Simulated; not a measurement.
Band offset of BP/AlN (110) on AlN by the potential line-up, from a (110) superlattice of 10 layers of BP and 8 of AlN (both in the zinc blende type), in-plane lattice that of AlN; the cell holds B10P10Al8N8 (AlN held in this type, which need not be the stable form). Offsets are the edge of AlN less that of BP.

Values marked by level come from PBE (plane waves to 420 eV, PAW); HSE06 (plane waves to 420 eV, PAW). Geometries and values that name no level are of the first. Spin–orbit coupling is left out; PBE gaps are too small against experiment. Its k-point mesh 8×6×1, Fermi–Dirac width 0.01 eV. HSE06 ran on meshes of its own (6×5×6); its edges and gaps are taken over the mesh and over extra points off it, mostly where PBE has its edges.

```
quantity (eV)                                           BP    AlN
---------------------------------------------------  -----  -----
valence edge over the bulk's mean potential (HSE06)  7.690  2.501
conduction edge over the same (HSE06)                9.019  7.031
```

In the superlattice the mean electrostatic potential energy in AlN lies +1.704 eV against that in BP (PBE).

Q: Work out the offsets and the type of alignment.

A: Valence: 2.501 − (7.690) + (+1.704) = -3.49 eV. Conduction: 7.031 − (9.019) + (+1.704) = -0.28 eV. The junction is type II (staggered).
